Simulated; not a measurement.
Some atoms of an NVE trajectory of In (body-centred tetragonal), cell In36, with the crystal as the starting point, held near 4 GPa [in the run: it stayed crystalline; mean temperature 302 K (target 300 K); density 7.43 g/cm³; cell edges -5, -5, +8 % from the start crystal's; besides heat or pressure, so large a change may come from the coarse k-mesh (2×2×2, shifted by half a step), which leaves a false gap in this metal, or be the level's miss, or another phase or state]; time step 4.0 fs, velocity Verlet. Calculation: PBE (plane waves, PAW). On the run's last frame a denser k-mesh moved the forces by 0.049 eV/Å rms, the static pressure by 0.14 GPa and the free energy by 36 meV/atom, which is about how far such values are converged.

| atom | mass (u) | x y z (Å) | v (Å/fs) | F (eV/Å) |
|---|---|---|---|---|
| In14 | 114.818 | 4.56258 1.39629 2.67010 | -0.001483 -0.003454 -0.000621 | 0.2747 -0.1034 0.0110 |
| In18 | 114.818 | 4.43764 4.42724 2.45404 | -0.000293 -0.002892 -0.003039 | 0.1404 0.1477 0.2772 |
| In19 | 114.818 | 2.76134 2.44496 5.40969 | -0.000927 0.001126 -0.000706 | 0.5654 0.2064 0.0885 |
| In22 | 114.818 | 4.55312 7.52185 2.68346 | 0.000561 0.000859 0.000685 | 0.6289 -0.0170 -0.2167 |
| In24 | 114.818 | 4.55764 7.74727 7.78981 | -0.001720 0.001714 -0.000718 | 0.0009 -0.7645 0.1394 |
| In25 | 114.818 | 6.17487 -0.08625 -0.24710 | 0.001329 0.003572 0.000400 | 0.4213 -0.4586 0.1688 |
| In35 | 114.818 | 6.19614 6.15203 5.03147 | -0.000890 0.000907 -0.002057 | -0.0784 -0.0739 0.1014 |
| In36 | 114.818 | 7.65176 7.33018 7.66400 | -0.000096 0.000194 -0.000788 | 0.0193 0.0509 0.3064 |

Question: Give their positions one step later.

Answer: x' = x + vΔt + FΔt²/(2m), with 1 eV/(Å·u) = 0.0096485 Å/fs².
```tsv
atom	x' y' z' (Å)
In14	4.55683 1.38241 2.66762
In18	4.43656 4.41577 2.44207
In19	2.75801 2.44961 5.40693
In22	4.55579 7.52527 2.68606
In24	4.55076 7.75361 7.78703
In25	6.18047 -0.07227 -0.24539
In35	6.19252 6.15561 5.02331
In36	7.65139 7.33099 7.66106
```
